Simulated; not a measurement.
```xyz
2
Lattice="0.0000 2.7361 2.7361 2.7361 0.0000 2.7361 2.7361 2.7361 0.0000" Properties=species:S:1:pos:R:3 pbc="T T T"
Mg     0.0000     0.0000     0.0000
Se     2.7361     2.7361     2.7361
```

Levels: band masses from r2SCAN with spin-orbit coupling, rigid bands; dielectric response from r2SCAN.

**Question.** How strongly do carriers couple to polar optical modes here, and what mobility does that allow at 300 K?

**Answer.** electrons: mass 0.31 mₑ, α = 1.19, about 80 cm²/(V·s) by Feynman's variational polaron with Hellwarth and Biaggio's mobility; holes: mass 0.97 mₑ, α = 2.1, about 11.7 cm²/(V·s) by Feynman's variational polaron with Hellwarth and Biaggio's mobility (ε∞ 5.8, static ε 17.1, LO 39 meV).

Model: isotropic Fröhlich coupling of one parabolic band to one effective longitudinal optical (LO) phonon, from the dielectric constants and phonon modes at the zone centre, chosen so that α equals the sum over the polar modes. Acoustic, nonpolar, intervalley and impurity scattering are left out, and they lower the mobility further; with several valleys or bands the averaged mass is a rough stand-in. Semilocal functionals tend to overestimate ε∞, which makes α low and the mobility high.
